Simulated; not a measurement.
## NbH2, response to strain and stress

Start from NbH₂ in the CdI2 type structure (space group P-3m1, No. 164; a = 3.006 Å, c = 3.299 Å; relaxed with 0.1 eV smearing). Axes: x lies along a and z along c of the hexagonal cell.

Atoms relax in every strained cell; under biaxial strain the out-of-plane vector relaxes, under stress the whole cell.

All numbers come from DFT with PBE-D3(BJ), PAW potentials and a 420 eV plane-wave cutoff, spin-orbit coupling left out.

Q: Only one of these keeps the space group of the base. Which?
A) biaxial strain −0.92 %, plane normal [001]
B) uniaxial strain ε_xx = −1.23 %
C) tensor shear ε_xy = +2.31 %

A: A, biaxial strain −0.92 %, plane normal [001]. Computed: biaxial strain −0.92 %, plane normal [001]: P-3m1 (No. 164); uniaxial strain ε_xx = −1.23 %: C2/m (No. 12); tensor shear ε_xy = +2.31 %: P-1 (No. 2)

Each relaxation kept the symmetry of its starting cell; stability was not tested. The base is a generated model structure; NbH2 need not exist in this form.
